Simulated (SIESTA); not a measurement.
A self-consistent single point of Zn (P-3m1, 2 atoms in the cell) with SIESTA.

Method: GGA PBE, numerical atomic orbitals TZP, PseudoDojo PBE standard norm-conserving potentials (rewritten from UPF to PSML) (SIESTA).

```yaml
crystal:
  lattice:
    - [1.33665, -2.31515, 0.00000]
    - [1.33665, 2.31515, 0.00000]
    - [0.00000, 0.00000, 4.97475]
  atoms:
    - { symbol: Zn, position: [0.33333, 0.66667, 0.26005] }
    - { symbol: Zn, position: [0.66667, 0.33333, 0.75000] }
```

Reference input (self-consistent single point, DFT, GGA PBE, numerical atomic orbitals TZP, PseudoDojo PBE standard norm-conserving potentials (rewritten from UPF to PSML)): XC.functional = GGA; XC.authors = PBE; potentials = PseudoDojo PBE standard; PAO.BasisSize = TZP; PAO.EnergyShift = 0.01 Ry; MeshCutoff = 300 Ry; kgrid.MonkhorstPack = 8 8 4; OccupationFunction = MP; OccupationMPOrder = 0; ElectronicTemperature = 100 meV; MaxSCFIterations = 150; SCF.Mixer.Method = Broyden. This run's input differs from it in these lines:

```diff
@@ -27,5 +27,5 @@
 %block kgrid.MonkhorstPack
-    8   0   0  0.0
-    0   8   0  0.0
-    0   0   4  0.0
+   13   0   0  0.0
+    0  13   0  0.0
+    0   0   7  0.0
 %endblock kgrid.MonkhorstPack
@@ -33,3 +33,3 @@
 OccupationMPOrder            0
-ElectronicTemperature        100.0 meV
+ElectronicTemperature        1000.0 meV
```

The program printed (abridged):

```
        iscf     Eharris(eV)        E_KS(eV)     FreeEng(eV)     dDmax    Ef(eV) dHmax(eV)
   scf:    1   -11331.946836   -11355.873304   -11356.143920  1.953253  2.821820 23.813774
   scf:    2   -11379.878064   -11369.564450   -11369.800571  0.908524  1.656474 10.835929
   scf:    3   -11374.166137   -11372.449838   -11372.691863  0.370510  1.009212  2.003487
   scf:    4   -11372.439171   -11372.493100   -11372.738119  0.115819  0.735482  0.875579
   scf:    5   -11372.539275   -11372.518502   -11372.761116  0.019819  0.635533  0.425183
   [... 4 lines left out ...]
   scf:   10   -11372.524882   -11372.524882   -11372.766388  0.000034  0.625857  0.001747
   scf:   11   -11372.524882   -11372.524882   -11372.766388  0.000026  0.625802  0.001337
   scf:   12   -11372.524881   -11372.524882   -11372.766388  0.000020  0.625813  0.001022
   scf:   13   -11372.524881   -11372.524881   -11372.766388  0.000015  0.625805  0.000785
SCF Convergence by DM+H criterion
max |DM_out - DM_in|         :     0.0000148039
max |H_out - H_in|      (eV) :     0.0007845257
SCF cycle converged after 13 iterations

Using DM_out to compute the final energy and forces

siesta: E_KS(eV) =           -11372.5249

siesta: E_KS - E_eggbox =    -11372.5249

siesta: Atomic forces (eV/Ang):
     1    0.000000    0.000022   -0.038380
     2   -0.000000   -0.000015    0.050026
   Tot   -0.000000    0.000007    0.011646
   Max    0.050026
   Res    0.025741    sqrt( Sum f_i^2 / 3N )
   Max    0.050026    constrained

Stress tensor Voigt[x,y,z,yz,xz,xy] (kbar):      171.42      170.87      211.58        0.00        0.00       -0.00
(Free)E + p*V (eV/cell)   -11376.3143
Target enthalpy (eV/cell)   -11372.7664

siesta: Program's energy decomposition (eV):
siesta: FreeEng =    -11372.766388

   [... lines left out ...]
siesta: Cell volume =         30.789125 Ang**3
siesta:        -184.62178674       -186.49109094  kBar
   [... lines left out ...]
   2 20.000   2.003   1.661  -0.778   0.225   2.010   2.004   2.010   0.390
              0.313   0.390   1.790   1.868   1.813   1.868   1.790   0.034

              0.051   0.042   0.051   0.034   0.121   0.047   0.097   0.047

              0.121

mulliken: Qtot =       40.000

Mulliken Atomic Populations:
Atom #   charge [q] valence [e]  Species
     1    -0.000045   20.000045  Zn
     2     0.000045   19.999955  Zn
 Total     0.000000
```

The run converged in 13 iterations. Against the reference run the free energy falls by 73.2 meV/atom, the pressure goes from -18.96 to -18.46 GPa and the largest force hardly changes (0.048 to 0.050 eV/Å).

The starting cell has typed, rounded lattice constants, without a prior relaxation at this level. Its lattice was rescaled by up to half a per cent. One atom was moved a little off its site on purpose. Values carry the incompleteness of an atom-centred basis. The cell is close to that of real zinc, where the pressure should be near zero, so the roughly -18 GPa is mostly an artefact of this basis and potential set-up and not a property of zinc.

Cost on one core of a shared machine: roughly 40 s.
